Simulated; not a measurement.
Start of a relaxation of fluorite-type NiSi2 (0 0 1) on silicon (0 0 1), Al on 1 of 2 substrate sites at each interface (film strained to the substrate, faces as cut), prepared with a machine-learned potential:

```yaml
crystal:
  lattice:
    - [7.73575, 0.00000, -0.07118]
    - [0.00000, 3.86787, -0.05456]
    - [2.94095, -0.10351, 27.21002]
  atoms:
    - { symbol: Si, position: [0.48544, 0.90363, 0.06180] }
    - { symbol: Si, position: [0.96886, 0.89930, 0.06128] }
    - { symbol: Al, position: [0.24316, 0.10836, 0.01454] }
    - { symbol: Si, position: [0.74489, 0.04831, 0.01364] }
    - { symbol: Si, position: [0.68998, 0.42290, 0.16203] }
    - { symbol: Si, position: [0.18990, 0.42301, 0.16115] }
    - { symbol: Si, position: [0.45952, 0.41083, 0.11158] }
    - { symbol: Si, position: [0.95550, 0.40828, 0.11112] }
    - { symbol: Si, position: [0.40563, 0.94166, 0.26169] }
    - { symbol: Si, position: [0.90638, 0.94143, 0.26167] }
    - { symbol: Si, position: [0.17300, 0.93101, 0.21137] }
    - { symbol: Si, position: [0.67311, 0.93093, 0.21189] }
    - { symbol: Si, position: [0.62478, 0.46027, 0.36197] }
    - { symbol: Si, position: [0.12466, 0.46034, 0.36180] }
    - { symbol: Si, position: [0.39079, 0.44951, 0.31177] }
    - { symbol: Si, position: [0.89082, 0.44961, 0.31175] }
    - { symbol: Si, position: [0.34581, 0.98208, 0.46219] }
    - { symbol: Si, position: [0.84714, 0.97420, 0.46268] }
    - { symbol: Si, position: [0.11145, 0.96791, 0.41197] }
    - { symbol: Si, position: [0.61145, 0.96790, 0.41226] }
    - { symbol: Al, position: [0.56969, 0.55231, 0.56925] }
    - { symbol: Si, position: [0.07337, 0.49245, 0.56134] }
    - { symbol: Si, position: [0.33736, 0.49130, 0.51197] }
    - { symbol: Si, position: [0.83840, 0.48164, 0.51280] }
    - { symbol: Ni, position: [0.07249, 0.73959, 0.78583] }
    - { symbol: Ni, position: [0.56853, 0.83630, 0.78091] }
    - { symbol: Ni, position: [0.33676, 0.26207, 0.68597] }
    - { symbol: Ni, position: [0.85437, 0.29471, 0.68857] }
    - { symbol: Ni, position: [0.00715, 0.83343, 0.97607] }
    - { symbol: Ni, position: [0.51048, 0.83353, 0.97801] }
    - { symbol: Ni, position: [0.30487, 0.32384, 0.87768] }
    - { symbol: Ni, position: [0.79273, 0.27040, 0.87721] }
    - { symbol: Si, position: [0.84041, 0.79281, 0.73680] }
    - { symbol: Si, position: [0.33393, 0.76673, 0.73514] }
    - { symbol: Si, position: [0.07971, 0.25205, 0.73705] }
    - { symbol: Si, position: [0.58047, 0.29772, 0.73007] }
    - { symbol: Si, position: [0.09344, 0.15507, 0.63270] }
    - { symbol: Si, position: [0.58916, 0.08213, 0.62949] }
    - { symbol: Si, position: [0.84704, 0.76713, 0.64236] }
    - { symbol: Si, position: [0.32838, 0.74453, 0.64136] }
    - { symbol: Si, position: [0.77421, 0.80540, 0.92952] }
    - { symbol: Si, position: [0.27814, 0.82079, 0.92815] }
    - { symbol: Si, position: [0.02499, 0.33427, 0.93090] }
    - { symbol: Si, position: [0.52528, 0.33440, 0.93227] }
    - { symbol: Si, position: [0.06192, 0.26952, 0.83476] }
    - { symbol: Si, position: [0.56292, 0.32284, 0.83010] }
    - { symbol: Si, position: [0.79955, 0.77476, 0.83049] }
    - { symbol: Si, position: [0.30571, 0.81359, 0.83212] }
```

Calculation: PBE (plane waves to 420 eV, PAW). Spin–orbit coupling is left out; the runs are not spin-polarised. Its k-point mesh 4×7×1, Fermi–Dirac width 0.05 eV.

Held fixed: cell quantities a, b, gamma; free forces relaxed under 0.04 eV/Å.

### Question
What does it relax into, and how much energy is released?

### Answer
The energy falls by 1.165 eV, and the end has space group P1.

```yaml
crystal:
  lattice:
    - [7.73405, -0.00233, -0.17717]
    - [-0.00098, 3.86653, -0.11552]
    - [2.56820, -0.53201, 27.28505]
  atoms:
    - { symbol: Si, position: [0.45548, 0.84121, 0.06226] }
    - { symbol: Si, position: [0.99947, 0.84037, 0.06207] }
    - { symbol: Al, position: [0.23890, 0.21891, 0.01740] }
    - { symbol: Si, position: [0.73725, 0.91787, 0.02258] }
    - { symbol: Si, position: [0.70232, 0.39130, 0.16259] }
    - { symbol: Si, position: [0.20165, 0.39011, 0.16436] }
    - { symbol: Si, position: [0.46205, 0.35912, 0.11306] }
    - { symbol: Si, position: [0.96719, 0.35830, 0.11293] }
    - { symbol: Si, position: [0.42861, 0.92393, 0.26358] }
    - { symbol: Si, position: [0.92502, 0.92399, 0.26362] }
    - { symbol: Si, position: [0.18910, 0.90733, 0.21428] }
    - { symbol: Si, position: [0.68964, 0.90835, 0.21268] }
    - { symbol: Si, position: [0.65144, 0.45808, 0.36455] }
    - { symbol: Si, position: [0.15187, 0.46002, 0.36289] }
    - { symbol: Si, position: [0.41601, 0.44119, 0.31358] }
    - { symbol: Si, position: [0.91245, 0.44128, 0.31360] }
    - { symbol: Si, position: [0.37290, 0.99732, 0.46384] }
    - { symbol: Si, position: [0.88014, 0.99643, 0.46390] }
    - { symbol: Si, position: [0.13933, 0.97758, 0.41262] }
    - { symbol: Si, position: [0.63887, 0.97552, 0.41475] }
    - { symbol: Al, position: [0.60028, 0.55866, 0.56783] }
    - { symbol: Si, position: [0.10106, 0.54809, 0.56583] }
    - { symbol: Si, position: [0.35926, 0.51515, 0.51367] }
    - { symbol: Si, position: [0.86865, 0.51402, 0.51374] }
    - { symbol: Ni, position: [0.04602, 0.79481, 0.78234] }
    - { symbol: Ni, position: [0.54888, 0.80503, 0.78093] }
    - { symbol: Ni, position: [0.31817, 0.25296, 0.68339] }
    - { symbol: Ni, position: [0.82631, 0.25237, 0.68277] }
    - { symbol: Ni, position: [0.00155, 0.87711, 0.97641] }
    - { symbol: Ni, position: [0.49585, 0.87410, 0.97663] }
    - { symbol: Ni, position: [0.27434, 0.32477, 0.87724] }
    - { symbol: Ni, position: [0.77225, 0.33189, 0.87937] }
    - { symbol: Si, position: [0.81214, 0.76955, 0.73177] }
    - { symbol: Si, position: [0.30773, 0.76993, 0.73229] }
    - { symbol: Si, position: [0.05886, 0.27781, 0.73315] }
    - { symbol: Si, position: [0.56064, 0.28661, 0.73203] }
    - { symbol: Si, position: [0.08718, 0.10339, 0.62422] }
    - { symbol: Si, position: [0.58461, 0.12646, 0.63168] }
    - { symbol: Si, position: [0.82922, 0.72621, 0.63541] }
    - { symbol: Si, position: [0.33860, 0.72630, 0.63580] }
    - { symbol: Si, position: [0.76000, 0.85060, 0.93028] }
    - { symbol: Si, position: [0.26099, 0.84260, 0.92872] }
    - { symbol: Si, position: [0.01277, 0.35770, 0.93005] }
    - { symbol: Si, position: [0.50773, 0.35546, 0.93026] }
    - { symbol: Si, position: [0.03412, 0.31225, 0.83093] }
    - { symbol: Si, position: [0.53645, 0.31969, 0.83024] }
    - { symbol: Si, position: [0.78431, 0.81495, 0.83090] }
    - { symbol: Si, position: [0.28609, 0.81006, 0.82999] }
```
